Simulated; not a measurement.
**silicon: the defect Pt on the Si site + 1 H**

Level of theory: PBE, PAW (plane waves to 420 eV). Cell: 64 sites, 2×2×2; final energies on a 2×2×2 shifted mesh. Sites at the start: the Si site; H at the bond centre. In all three charge states H left the bond centre: it ended about 1.63 Å from Pt, on the side facing away from one of Pt's four Si neighbours (an antibonding site), and Pt kept all four Si neighbours. The moves in the table don't count H. Energies of charged states are corrected for periodic images (point charge plus alignment at distant sites). Dielectric constants: PBE linear response of the host. Host gap at this level: 0.61 eV. Finite-size and sampling errors can reach tenths of an eV here. Levels are measured in PBE's own, too narrow, gap. Spin–orbit coupling is left out, which matters for these heavy elements. Each state is the lowest found from its start.

Formation energies E_f are given with the Fermi level at the valence-band maximum. Chemical conditions: host crystal and elements as references (Δμ(Si) = 0.00 eV, Δμ(Pt) = 0.00 eV, Δμ(H) = 0.00 eV; Pt taken from its element, since no compound that bounds it was computed at this level; H taken from its element, since no compound that bounds it was computed at this level; only phases computed here count, gases as isolated molecules at 0 K). Reference phases: H: H2 molecule in a box, Pt: fcc Pt, Si: silicon.

| charge | moment (μB) | point group | largest move off a lattice site (Å) | image correction with alignment (eV) | E_f, host crystal and elements as references (eV) |
|---|---|---|---|---|---|
| +1† | not spin-polarised | – | 0.06 | 0.25 | – |
| 0† | quenched | – | 0.10 | 0.00 | 0.29 |
| −1 | not spin-polarised | near Cs | 0.15 | -0.03 | 0.76 |

† Not settled in this cell, so no level is given: charge +1: level within 0.1 eV of a band edge or past it; charge 0: a level filled in part.

Point groups are those of the whole cell at tolerances of 0.03 and 0.1 Å ("near" where only the looser one holds); none is given for unsettled states.

Starting moments that weren't kept: charge 0 began with 1 μB and ended with 0.0.

No other site or start that was run ended lower by more than 0.1 eV.

Flagged in the runs: a strain field that reaches the edge of the cell.
